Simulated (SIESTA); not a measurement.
A self-consistent single point of a (001) slab of CsPbF3 (cut from a parent of space group no. 221; 10 atoms in the cell) with SIESTA.

Level of theory: GGA PBE, numerical atomic orbitals DZP, PseudoDojo PBE standard norm-conserving potentials (rewritten from UPF to PSML) run with SIESTA 5.4.2.

```
CsPbF3
1.0
    4.77480     0.00000     0.00000
    0.00000     4.77480     0.00000
    0.00000     0.00000    23.16220
Cs Pb F
2 2 6
Direct
  0.50000   0.50000   0.34539
  0.50000   0.50000   0.55154
  0.00000   0.00000   0.44846
  0.00000   0.00000   0.65461
  0.50000   0.00000   0.44846
  0.00000   0.50000   0.44846
  0.00000   0.00000   0.34539
  0.50000   0.00000   0.65461
  0.00000   0.50000   0.65461
  0.00000   0.00000   0.55154
```

Reference input (self-consistent single point, DFT, GGA PBE, numerical atomic orbitals DZP, PseudoDojo PBE standard norm-conserving potentials (rewritten from UPF to PSML)): XC.functional = GGA; XC.authors = PBE; potentials = PseudoDojo PBE standard; PAO.BasisSize = DZP; PAO.EnergyShift = 0.01 Ry; MeshCutoff = 300 Ry; kgrid.MonkhorstPack = 5 5 1; OccupationFunction = FD; ElectronicTemperature = 1160.45 K; MaxSCFIterations = 150; SCF.Mixer.Method = Broyden; SCF.Mixer.Weight = 0.25. This run's input differs from it in these lines:

```diff
@@ -37,4 +37,4 @@
 %block kgrid.MonkhorstPack
-    5   0   0  0.0
-    0   5   0  0.0
+    3   0   0  0.0
+    0   3   0  0.0
     0   0   1  0.0
```

Output (repeated stretches shortened):

```
        iscf     Eharris(eV)        E_KS(eV)     FreeEng(eV)     dDmax    Ef(eV) dHmax(eV)
   scf:    1    -9110.274382    -9099.607320    -9099.607320  0.642326 -4.092292  9.432313
   scf:    2    -9106.595191    -9103.777292    -9103.777292  0.171738 -3.677656  3.024811
   scf:    3    -9104.547853    -9104.370597    -9104.370597  0.074554 -3.474163  0.758199
   scf:    4    -9104.458097    -9104.436358    -9104.436359  0.053239 -3.574054  0.725268
   scf:    5    -9104.450609    -9104.446322    -9104.446322  0.010323 -3.531088  0.171303
   [... 5 lines left out ...]
   scf:   11    -9104.447041    -9104.447041    -9104.447042  0.000033 -3.489706  0.000574
   scf:   12    -9104.447041    -9104.447041    -9104.447042  0.000020 -3.489653  0.000367
   scf:   13    -9104.447041    -9104.447041    -9104.447042  0.000014 -3.489620  0.000239
   scf:   14    -9104.447041    -9104.447041    -9104.447042  0.000009 -3.489652  0.000158
SCF Convergence by DM+H criterion
max |DM_out - DM_in|         :     0.0000093245
max |H_out - H_in|      (eV) :     0.0001580956
SCF cycle converged after 14 iterations

Using DM_out to compute the final energy and forces

siesta: E_KS(eV) =            -9104.4470

siesta: E_KS - E_eggbox =     -9104.4470

siesta: Atomic forces (eV/Ang):
     1    0.000000   -0.000000    0.300448
     2   -0.000000   -0.000000    0.153615
     3    0.000000    0.000000   -0.574079
     4   -0.000000    0.000000    0.111553
     5    0.000000    0.000000   -0.058828
     6    0.000000    0.000000   -0.058828
     7   -0.000000   -0.000000   -0.038978
     8   -0.000000   -0.000000   -0.336874
     9   -0.000000    0.000000   -0.336874
    10   -0.000000   -0.000000    0.839403
   Tot    0.000000    0.000000    0.000559
   Max    0.839403
   [... lines left out ...]
siesta: FreeEng =     -9104.447042
siesta: Cell volume =        528.068397 Ang**3
siesta:          -1.37496692         -0.42566253  kBar
   [... lines left out ...]
     3     0.252972   13.747028  Pb
     4     0.508021   13.491979  Pb
     5    -0.338602    7.338602  F
     6    -0.338602    7.338602  F
     7    -0.419689    7.419689  F
     8    -0.323381    7.323381  F
     9    -0.323381    7.323381  F
    10    -0.341077    7.341077  F
 Total     0.000000

siesta: Electric dipole (a.u.)  =   -0.000000   -0.000000   -1.039276
siesta: Electric dipole (Debye) =   -0.000000   -0.000000   -2.641577
```

The run converged in 14 iterations. Against the reference run the free energy is nearly the same (within 1 meV/atom), the largest force hardly changes (0.843 to 0.839 eV/Å) and the gap on the mesh goes from 2.548 to 3.005 eV.

The starting cell comes from a database of published, mostly measured structures (it also holds non-ambient and calculated ones), without a prior relaxation at this level. The slab is cut from that crystal, and its faces are unrelaxed. One face is CsF and the other PbF2, so the slab carries a dipole along its normal. No dipole correction was set, so an artificial field between periodic images affects the gap and the forces in both runs. Spin-orbit coupling is off. Spin polarisation is off, though cut faces can carry moments; a gap of a slab can lie between surface states. Values carry the incompleteness of an atom-centred basis. The basis of the alkali or alkaline-earth atoms may lack their empty d shell, which can raise the gap. Another mesh or the band path of this cell gives a smaller gap, so this value is not converged in the mesh.

Cost on one core of a shared machine: roughly 40 s.
